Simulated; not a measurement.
Results of revPBE (PAW) for cubic perovskite RbZnF3.

Numerical settings: plane-wave cutoff 520 eV, 8×8×8 k mesh, Fermi–Dirac smearing 0.01 eV, scalar-relativistic PAW data made under PBE.

Pressure at four volumes; x = ln(V/15.393 Å³). One pressure is withheld.

```json
[
 {"V (Å³/atom)": "14.470", "x": "-0.0618", "P (GPa)": "4.16"},
 {"V (Å³/atom)": "15.393", "x": "0.0000", "P (GPa)": "0.00"},
 {"V (Å³/atom)": "16.009", "x": "0.0392", "P (GPa)": "-2.08"},
 {"V (Å³/atom)": "16.317", "x": "0.0583", "P (GPa)": "?"}
]
```

Q: Pass a parabola P(x) through the three rows shown, estimate the bulk modulus and its pressure derivative near zero pressure, and predict the withheld pressure.

A: Slopes between the rows: (0.00 − (4.16))/(0.0000 − (-0.0618)) = -67.31 and (-2.08 − (0.00))/(0.0392 − (0.0000)) = -53.06 GPa. Their difference over the span 0.1010 is c = 14.25/0.1010 = 141.1 GPa, so P(x) = 4.16 + (-67.31)(x − (-0.0618)) + 141.1 (x − (-0.0618))(x − (0.0000)). At the middle row B = −dP/dx = −[-67.31 + 141.1 × 0.0618] = 58.6 GPa, and B′ = dB/dP = 2c/B = 4.8. At x = 0.0583 the parabola gives -2.94 GPa; the run gives -2.95 GPa. The Birch–Murnaghan fit to the energies at all volumes has B0 = 58.1 GPa and B′ = 4.7.

Note: the volume lies 10 % above that of the published cell.

The program is a quantum-chemistry and plane-wave code.
